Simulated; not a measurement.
## CaO under a change: tensor shear ε_xy = +0.57 %

The reference is CaO in the rock salt structure (space group Fm-3m, No. 225; a = 4.8308 Å). Axes: x, y, z lie along the cube axes.

It is then changed as follows: tensor shear ε_xy = +0.57 % (engineering shear γ = 0.0114), atoms relaxed at fixed cell.

Calculations: DFT with PBE, PAW potentials and a 420 eV plane-wave cutoff, without spin-orbit coupling. Γ-centred 12×12×12 mesh, Fermi–Dirac width 0.05 eV.

The volume per atom remains 14.09 Å³ and the space group changes from Fm-3m (No. 225) to Immm (No. 71). The shortest interatomic distance remains 4.564 bohr and the energy grows by 0.4 meV/atom. The band gap shrinks by 0.02 eV (3.66 eV → 3.64 eV) and the gap character comes out as indirect, Γ → X. The smallest direct gap shrinks by 0.028 eV to 4.01 eV and the electron mass stays 1.4 mₑ along k, 0.44 mₑ across (at X). The valence-band top at Γ (three highest levels, from the VBM) changes from 0.00, 0.00, 0.00 eV to 0.00, -0.02, -0.04 eV and the stress (xx, yy, zz, yz, xz, xy; compression positive) is (0.01, 0.01, -0.01, 0.00, 0.00, -0.86) GPa.

The cells carry an imposed strain or load. Masses are band curvatures over ±0.01 Å⁻¹ around the edge. Along k means along the line from Γ to the band edge. No phonon test of stability was made. k-point labels follow each cell's own Brillouin zone.
